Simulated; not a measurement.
AlP (F-43m): electron mass 0.338 mₑ, hole mass 0.690 mₑ, dielectric constants ε∞ = 8.33 and ε₀ = 10.5, effective LO phonon energy 61 meV (band masses from the program with r2SCAN with spin-orbit coupling, rigid bands, cell and atoms relaxed with r2SCAN; dielectric constants and zone-centre modes from LDA on its own relaxed cell).

Q: Estimate a shallow donor's binding energy, its radius and the Mott density in the hydrogenic model.

A: E_d = 13.606 eV × m/ε₀² = 41.7 meV and a = 0.0529 nm × ε₀/m = 1.64 nm; n^(1/3) a = 0.26 gives 4.0e18 cm⁻³. The orbit spans many cells, so the model is sensible.

Q: Bracket the exciton binding energy.

A: The reduced mass is 0.227 mₑ, which gives 28.0 meV with ε₀ and 44.5 meV with ε∞. Both lie under the phonon energy, so the ions follow and the static value is the better guide.

Isotropic masses (harmonic means over directions) and a parabolic band; the masses carry the functional's gap error.
